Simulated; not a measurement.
# A computed series for MgTe: response to strain

The parent structure is MgTe in the zinc blende structure (space group F-43m, No. 216; a = 6.509 Å). Axes: x, y, z lie along the cube axes.

Strains are applied to the cell and any free atomic positions relax.

Computed with PBE, PAW, 420 eV (no spin-orbit coupling).

Notes on the quantities. energy relative to the base: free energy F.

```tsv
uniaxial strain ε_zz (%)	energy relative to the base (meV/atom)
-3	4.3
-2.5	?
-2	1.9
-1.5	1.1
-1	0.5
-0.5	0.1
0	0.0
```

Q: Fit ΔE = Aε² + Bε³ (ε in %) to the rows shown and predict the withheld row.

A: Least squares on the printed values gives A = 0.485 and B = 0.0026 meV/atom (largest residual 0.0 meV/atom); this predicts 3.0 meV/atom, and the run gives 3.0 meV/atom, in agreement.

Whether these cells are dynamically stable was not tested.
